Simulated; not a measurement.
For SnSe (Cmcm, No. 63, 4 atoms in the cell; start COD 9008296; cell measured at 825 K), PBEsol (PAW) gives:

```
Quantity                Value
---------------  ------------
bulk modulus B0      40.6 GPa
cohesive energy  3.72 eV/atom
band gap              0.02 eV
```

What does r²SCAN (PAW) give for the same quantities?


- bulk modulus: 26.7 GPa (shrinks by 34 %)
- cohesive energy: 3.32 eV/atom (drops by 0.40 eV/atom)
- band gap: 0.42 eV (rises by 0.40 eV)

Changes are worked out from the printed values.

Unless a cell is named, each level is at its own relaxed cell (PBEsol 25.51, r²SCAN 27.35 Å³/atom).

Levels without +SOC leave out spin–orbit coupling, which shifts energies and cells of such heavy elements.

Levels without +SOC have no spin–orbit coupling; where heavier elements are present it shifts gaps, mostly down, and can invert bands. Density-functional gaps are differences of (generalised) Kohn–Sham levels.

Caveats: the bulk modulus is −V dP/dV from two relaxed cells at ±2 % in volume (PBEsol, r²SCAN); the relaxation could not lower the start's symmetry, so the cell can be a saddle point above a distorted one (PBEsol, r²SCAN). The program's density-functional and Hartree–Fock values are scalar-relativistic unless marked +SOC, with PAW data made under PBE.
